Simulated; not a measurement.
Antifluorite K2O was calculated with Hartree–Fock (plane waves, PAW).

Settings: plane-wave cutoff 460 eV, 8×8×8 k mesh, Fermi–Dirac smearing 0.01 eV, scalar-relativistic PAW data made under PBE.

Computed at the level's own relaxed cell.

Question: Estimate the volume per atom, band gap, lattice parameter a and bulk modulus B0 that the calculation returns.

Answer: 
volume per atom: 22.71 Å³/atom
band gap: 9.92 eV (on the SCF k mesh) (indirect)
lattice parameter a: 6.483 Å
bulk modulus B0: 32.3 GPa

Measured, for comparison: equilibrium volume per atom 22.26 Å³/atom, lattice constant a 6.440 Å (temperature not stated, no zero-point or thermal correction; as tabulated in Syrotyuk et al. (2015), arXiv:1510.06546). Computed (rounded) less measured: equilibrium volume per atom +2.0 %, lattice constant a +0.7 %.

Computed values are for the static lattice.
